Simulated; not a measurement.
# TiBe12: response to strain

Consider TiBe12 (space group I4/mmm, No. 139; a = 7.2986 Å, c = 4.1269 Å; a cell from a computed database, its experimental status unchecked). Axes: x, y, z lie along a, b, c of the conventional cell.

Strains are applied to the cell and any free atomic positions relax; under stress the whole cell relaxes.

The values are results of Kohn–Sham DFT with the PBEsol functional, run with PAW and 420 eV plane waves, scalar-relativistic without spin-orbit coupling, not measurements.

Notes on the quantities. energy relative to the base: free energy F.

| change | energy relative to the base | volume per atom |
|---|---|---|
| base | 0 meV/atom | 8.46 Å³ |
| isotropic strain +2.08 % | +13 meV/atom | 8.99 Å³ |
| uniaxial stress, 5 GPa compression along z | +1.9 meV/atom | 8.35 Å³ |
| uniaxial stress, 1 GPa compression along x | +0.1 meV/atom | 8.43 Å³ |
| tensor shear ε_yz = +0.75 % | +0.8 meV/atom | 8.45 Å³ |

Without a gap, meshes like the base's 10×10×10 leave anisotropic stresses uncertain by several tenths of a GPa, and small strain energies with them. Beyond what the load breaks, stability against distortions was not tested. The final runs are not spin-polarised.
